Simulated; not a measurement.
Cost and result by functional for the surface energy of the (211) surface of bcc K in its 1x1 cell, outermost plane spacing 2.16 Å in the ideal cut, in the program (plane waves, PAW). Single points on the PBE structure, on one kind of machine; costs are rough ratios of the slab run's core time (references not counted) to the cheapest single point. r2SCAN's cost holds its higher cutoff (500 against 420 eV). Differences are taken against r2SCAN for comparison alone: no measured value is at hand, so the table doesn't rank accuracy.

Set-up: 6 atoms, 10.8 Å thick at the start; mesh 8x5x1; 0.1 eV smearing; dipole correction on; all atoms relaxed, moving by up to 0.58 Å, mostly as planes sliding along the surface, inner ones too, so the thin slab no longer has ideal bcc stacking and the surface energies include that change; start symmetry kept, larger cells not searched; no spin, no spin-orbit, no U. These notes are the PBE run's.

```tsv
functional	relative cost	surface energy (J/m²)	less r2SCAN (J/m²)
PBEsol	1	0.13	-0.01
RPBE	1	0.10	-0.03
LDA	1	0.13	-0.01
r2SCAN	3	0.13	0.00
PBE (the relaxed run's value)	–	0.11	-0.02
```

The values span 0.03 J/m², while the single points' costs differ by a factor of roughly 3. Differences are of unrounded values.

The program is an electronic-structure code.
